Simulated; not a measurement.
# Energy of 4H SnS2 (space group No. 186) less that of 1T (CdI2-type) SnS2, by level of theory

Both phases are built of the same octahedral SnS2 layers and differ only in how these are stacked.

No measured value is used here.

```json
[
 {"level (code)": "LDA", "value (meV/atom)": "0"},
 {"level (code)": "PBE", "value (meV/atom)": "0"},
 {"level (code)": "PBEsol", "value (meV/atom)": "0"},
 {"level (code)": "PBE-D3(BJ)", "value (meV/atom)": "1"},
 {"level (code)": "PBE-D4", "value (meV/atom)": "1"}
]
```

LDA, PBE, PBEsol, PBE-D3(BJ), PBE-D4: the relaxation could not lower the start's symmetry, so the cell can be a saddle point above a distorted one. Each level is taken at its own relaxed cell. PBE has no dispersion term and leaves the layers far apart: the two-layer 4H cell is 13.8 Å high, against 11.6 Å with D3(BJ). The program's density-functional and Hartree–Fock values are scalar-relativistic unless marked +SOC, with PAW data made under PBE.

The program is a code for electronic structure.
